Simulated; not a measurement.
Start of a relaxation of rock-salt HfC (0 0 1) on alpha cristobalite (0 0 1) (film strained to the substrate, started from cuts of the bulks and a machine-learned relaxation; slabs Si14O32 and C20Hf20, which can lie off the formulas), prepared with a machine-learned potential:

```yaml
crystal:
  lattice:
    - [7.18852, 0.00000, 0.07438]
    - [0.00000, 7.18852, 0.00794]
    - [1.14988, -1.47093, 23.99893]
  atoms:
    - { symbol: Si, position: [0.21919, 0.99036, 0.24820] }
    - { symbol: Si, position: [0.70477, 0.53154, 0.22922] }
    - { symbol: Si, position: [0.77021, 0.97840, 0.09132] }
    - { symbol: Si, position: [0.27095, 0.44187, 0.08832] }
    - { symbol: Si, position: [0.46659, 0.78188, 0.15462] }
    - { symbol: Si, position: [0.99821, 0.22463, 0.17329] }
    - { symbol: Si, position: [0.47139, 0.27580, 0.30668] }
    - { symbol: Si, position: [0.94135, 0.75400, 0.32210] }
    - { symbol: O, position: [0.39946, 0.08327, 0.27639] }
    - { symbol: O, position: [0.81211, 0.65393, 0.27623] }
    - { symbol: O, position: [0.29130, 0.86433, 0.19334] }
    - { symbol: O, position: [0.83969, 0.38310, 0.19165] }
    - { symbol: O, position: [0.56301, 0.95988, 0.12415] }
    - { symbol: O, position: [0.16939, 0.31914, 0.13679] }
    - { symbol: O, position: [0.62211, 0.67876, 0.18839] }
    - { symbol: O, position: [0.07992, 0.15290, 0.23024] }
    - { symbol: O, position: [0.43087, 0.32138, 0.05050] }
    - { symbol: O, position: [0.77923, 0.77988, 0.05300] }
    - { symbol: O, position: [0.53264, 0.42160, 0.25982] }
    - { symbol: O, position: [0.11728, 0.85256, 0.29088] }
    - { symbol: O, position: [0.81657, 0.13916, 0.04737] }
    - { symbol: O, position: [0.11120, 0.51328, 0.04900] }
    - { symbol: O, position: [0.37770, 0.62679, 0.11242] }
    - { symbol: O, position: [0.91437, 0.03771, 0.14046] }
    - { symbol: Si, position: [0.14607, 0.01939, 0.53960] }
    - { symbol: Si, position: [0.65054, 0.65598, 0.53549] }
    - { symbol: Si, position: [0.70873, 0.09013, 0.38817] }
    - { symbol: Si, position: [0.18892, 0.51092, 0.38963] }
    - { symbol: Si, position: [0.41156, 0.83504, 0.44486] }
    - { symbol: Si, position: [0.93333, 0.33150, 0.48048] }
    - { symbol: O, position: [0.29887, 0.13484, 0.57532] }
    - { symbol: O, position: [0.70187, 0.84822, 0.57184] }
    - { symbol: O, position: [0.23467, 0.93296, 0.47998] }
    - { symbol: O, position: [0.81993, 0.50711, 0.51394] }
    - { symbol: O, position: [0.51844, 0.00379, 0.41523] }
    - { symbol: O, position: [0.11727, 0.41756, 0.44763] }
    - { symbol: O, position: [0.55402, 0.72146, 0.48038] }
    - { symbol: O, position: [0.99110, 0.18039, 0.52575] }
    - { symbol: O, position: [0.30107, 0.35667, 0.34863] }
    - { symbol: O, position: [0.83561, 0.91603, 0.36210] }
    - { symbol: O, position: [0.50299, 0.54077, 0.57434] }
    - { symbol: O, position: [0.08248, 0.83815, 0.57436] }
    - { symbol: O, position: [0.65460, 0.22738, 0.34009] }
    - { symbol: O, position: [0.00907, 0.59069, 0.36050] }
    - { symbol: O, position: [0.33113, 0.68319, 0.40011] }
    - { symbol: O, position: [0.81010, 0.21715, 0.43552] }
    - { symbol: C, position: [0.85567, 0.37827, 0.76201] }
    - { symbol: C, position: [0.45604, 0.57719, 0.76290] }
    - { symbol: C, position: [0.65504, 0.97747, 0.76252] }
    - { symbol: C, position: [0.25507, 0.17838, 0.76269] }
    - { symbol: C, position: [0.05572, 0.77874, 0.76238] }
    - { symbol: C, position: [0.77786, 0.65550, 0.66745] }
    - { symbol: C, position: [0.37529, 0.85799, 0.66733] }
    - { symbol: C, position: [0.57789, 0.25518, 0.66670] }
    - { symbol: C, position: [0.17274, 0.46202, 0.66619] }
    - { symbol: C, position: [0.97071, 0.06288, 0.66798] }
    - { symbol: C, position: [0.81215, 0.42138, 0.95785] }
    - { symbol: C, position: [0.41983, 0.61915, 0.95843] }
    - { symbol: C, position: [0.61190, 0.01464, 0.95563] }
    - { symbol: C, position: [0.21111, 0.21456, 0.95572] }
    - { symbol: C, position: [0.01918, 0.81969, 0.95624] }
    - { symbol: C, position: [0.73533, 0.69826, 0.86087] }
    - { symbol: C, position: [0.33459, 0.89764, 0.86171] }
    - { symbol: C, position: [0.53466, 0.29780, 0.86145] }
    - { symbol: C, position: [0.13548, 0.49904, 0.86109] }
    - { symbol: C, position: [0.93384, 0.09921, 0.86120] }
    - { symbol: Hf, position: [0.75539, 0.68017, 0.76052] }
    - { symbol: Hf, position: [0.35645, 0.87691, 0.76055] }
    - { symbol: Hf, position: [0.55466, 0.27491, 0.76080] }
    - { symbol: Hf, position: [0.15752, 0.48081, 0.76080] }
    - { symbol: Hf, position: [0.95514, 0.07566, 0.76095] }
    - { symbol: Hf, position: [0.87536, 0.35818, 0.66542] }
    - { symbol: Hf, position: [0.47420, 0.55475, 0.65715] }
    - { symbol: Hf, position: [0.67717, 0.94706, 0.65211] }
    - { symbol: Hf, position: [0.28006, 0.15791, 0.65832] }
    - { symbol: Hf, position: [0.07729, 0.76461, 0.65405] }
    - { symbol: Hf, position: [0.72038, 0.72397, 0.97270] }
    - { symbol: Hf, position: [0.31526, 0.91767, 0.95747] }
    - { symbol: Hf, position: [0.50974, 0.31907, 0.96925] }
    - { symbol: Hf, position: [0.11395, 0.51829, 0.96681] }
    - { symbol: Hf, position: [0.90756, 0.12294, 0.96694] }
    - { symbol: Hf, position: [0.83288, 0.40080, 0.86387] }
    - { symbol: Hf, position: [0.43829, 0.59639, 0.86384] }
    - { symbol: Hf, position: [0.63641, 0.99869, 0.86301] }
    - { symbol: Hf, position: [0.23288, 0.20094, 0.86256] }
    - { symbol: Hf, position: [0.03196, 0.79784, 0.86295] }
```

Method: PBE (plane waves to 420 eV, PAW). No spin–orbit coupling; the runs are not spin-polarised. Its k-point mesh 4×4×1, Fermi–Dirac width 0.05 eV.

Held fixed: cell quantities a, b, gamma; free forces relaxed under 0.04 eV/Å.

Q: What does it relax into, and how much energy is released?

A: The energy falls by 0.463 eV, and the end has space group P1.

```yaml
crystal:
  lattice:
    - [7.18791, 0.00000, 0.11962]
    - [0.00020, 7.18852, -0.00722]
    - [1.30082, -1.52152, 24.00086]
  atoms:
    - { symbol: Si, position: [0.23348, 0.99078, 0.24986] }
    - { symbol: Si, position: [0.72075, 0.53728, 0.22973] }
    - { symbol: Si, position: [0.76508, 0.97810, 0.09120] }
    - { symbol: Si, position: [0.26977, 0.44153, 0.08981] }
    - { symbol: Si, position: [0.47379, 0.77353, 0.15594] }
    - { symbol: Si, position: [0.00118, 0.21510, 0.17341] }
    - { symbol: Si, position: [0.47118, 0.28916, 0.30675] }
    - { symbol: Si, position: [0.95046, 0.76697, 0.32220] }
    - { symbol: O, position: [0.41656, 0.10008, 0.27081] }
    - { symbol: O, position: [0.84433, 0.66811, 0.27073] }
    - { symbol: O, position: [0.30294, 0.84271, 0.19943] }
    - { symbol: O, position: [0.84263, 0.37088, 0.19497] }
    - { symbol: O, position: [0.56001, 0.95729, 0.12560] }
    - { symbol: O, position: [0.17063, 0.31485, 0.13732] }
    - { symbol: O, position: [0.64013, 0.67248, 0.18534] }
    - { symbol: O, position: [0.08396, 0.13650, 0.22876] }
    - { symbol: O, position: [0.42966, 0.32138, 0.05078] }
    - { symbol: O, position: [0.76941, 0.78208, 0.05073] }
    - { symbol: O, position: [0.54492, 0.44880, 0.26562] }
    - { symbol: O, position: [0.13845, 0.87168, 0.29933] }
    - { symbol: O, position: [0.80861, 0.14006, 0.04693] }
    - { symbol: O, position: [0.11237, 0.51180, 0.04983] }
    - { symbol: O, position: [0.37800, 0.62517, 0.11336] }
    - { symbol: O, position: [0.91586, 0.03372, 0.13819] }
    - { symbol: Si, position: [0.14673, 0.01873, 0.53906] }
    - { symbol: Si, position: [0.64796, 0.65438, 0.53431] }
    - { symbol: Si, position: [0.69488, 0.09126, 0.38883] }
    - { symbol: Si, position: [0.17847, 0.50706, 0.38868] }
    - { symbol: Si, position: [0.40790, 0.82574, 0.44440] }
    - { symbol: Si, position: [0.92408, 0.32325, 0.48108] }
    - { symbol: O, position: [0.30158, 0.13343, 0.57389] }
    - { symbol: O, position: [0.69982, 0.84569, 0.57170] }
    - { symbol: O, position: [0.22815, 0.91986, 0.48016] }
    - { symbol: O, position: [0.81866, 0.50376, 0.51536] }
    - { symbol: O, position: [0.50322, 0.99521, 0.41189] }
    - { symbol: O, position: [0.10425, 0.40185, 0.44435] }
    - { symbol: O, position: [0.56004, 0.72409, 0.47905] }
    - { symbol: O, position: [0.98827, 0.17774, 0.52709] }
    - { symbol: O, position: [0.28125, 0.35609, 0.34349] }
    - { symbol: O, position: [0.82604, 0.92593, 0.35859] }
    - { symbol: O, position: [0.49755, 0.54247, 0.57372] }
    - { symbol: O, position: [0.08218, 0.84326, 0.57723] }
    - { symbol: O, position: [0.64170, 0.24265, 0.34492] }
    - { symbol: O, position: [0.00184, 0.60381, 0.36275] }
    - { symbol: O, position: [0.33286, 0.66534, 0.40154] }
    - { symbol: O, position: [0.79117, 0.20544, 0.43977] }
    - { symbol: C, position: [0.85678, 0.37840, 0.76157] }
    - { symbol: C, position: [0.45627, 0.57910, 0.76436] }
    - { symbol: C, position: [0.65572, 0.97798, 0.76440] }
    - { symbol: C, position: [0.25676, 0.17868, 0.76428] }
    - { symbol: C, position: [0.05736, 0.77984, 0.76371] }
    - { symbol: C, position: [0.78166, 0.65352, 0.66798] }
    - { symbol: C, position: [0.38032, 0.85864, 0.66789] }
    - { symbol: C, position: [0.58322, 0.25613, 0.66618] }
    - { symbol: C, position: [0.17571, 0.45975, 0.66662] }
    - { symbol: C, position: [0.97537, 0.06616, 0.66858] }
    - { symbol: C, position: [0.80880, 0.42282, 0.95681] }
    - { symbol: C, position: [0.41240, 0.62267, 0.95785] }
    - { symbol: C, position: [0.60569, 0.01512, 0.95470] }
    - { symbol: C, position: [0.20877, 0.21531, 0.95528] }
    - { symbol: C, position: [0.01718, 0.82314, 0.95533] }
    - { symbol: C, position: [0.73458, 0.69813, 0.85925] }
    - { symbol: C, position: [0.33358, 0.89906, 0.86136] }
    - { symbol: C, position: [0.53394, 0.29943, 0.85915] }
    - { symbol: C, position: [0.13357, 0.49886, 0.85927] }
    - { symbol: C, position: [0.93272, 0.10048, 0.85941] }
    - { symbol: Hf, position: [0.75622, 0.67995, 0.76200] }
    - { symbol: Hf, position: [0.35763, 0.87789, 0.76127] }
    - { symbol: Hf, position: [0.55555, 0.27702, 0.76171] }
    - { symbol: Hf, position: [0.15878, 0.47975, 0.76193] }
    - { symbol: Hf, position: [0.95684, 0.07700, 0.76223] }
    - { symbol: Hf, position: [0.87932, 0.35859, 0.66763] }
    - { symbol: Hf, position: [0.48054, 0.55334, 0.65540] }
    - { symbol: Hf, position: [0.68261, 0.94785, 0.65034] }
    - { symbol: Hf, position: [0.28399, 0.15780, 0.65571] }
    - { symbol: Hf, position: [0.08302, 0.76138, 0.65471] }
    - { symbol: Hf, position: [0.71276, 0.72373, 0.97148] }
    - { symbol: Hf, position: [0.31093, 0.91837, 0.95447] }
    - { symbol: Hf, position: [0.50480, 0.31831, 0.97090] }
    - { symbol: Hf, position: [0.10810, 0.52313, 0.96912] }
    - { symbol: Hf, position: [0.90407, 0.12564, 0.96751] }
    - { symbol: Hf, position: [0.83254, 0.40063, 0.86271] }
    - { symbol: Hf, position: [0.43462, 0.59641, 0.86197] }
    - { symbol: Hf, position: [0.63494, 0.99988, 0.86106] }
    - { symbol: Hf, position: [0.23268, 0.20228, 0.86108] }
    - { symbol: Hf, position: [0.03152, 0.79878, 0.86104] }
```
